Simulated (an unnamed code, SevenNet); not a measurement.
CdCO₃ (R-3c, No. 167): properties by level of theory

```tsv
level (code)	equilibrium lattice constant a (Å)	c axis length (Å)
SevenNet-l3i5 (SevenNet)	5.011	16.629
LDA (unnamed code)	4.899	15.742
PBE (unnamed code)	___	16.635
PBE-D3(BJ) (unnamed code)	4.989	___
PBE-D4 (unnamed code)	4.980	___
r²SCAN-D4 (unnamed code)	4.936	16.188
```

Problem. Some entries are withheld; supply them.

Solution. 
- PBE (unnamed code), equilibrium lattice constant a (Å): 4.998
- PBE-D3(BJ) (unnamed code), c axis length (Å): 16.326
- PBE-D4 (unnamed code), c axis length (Å): 16.301

The unnamed code's density-functional and Hartree–Fock values are scalar-relativistic unless marked +SOC, with PAW data made under PBE.

Static lattice: no zero-point or thermal effects.
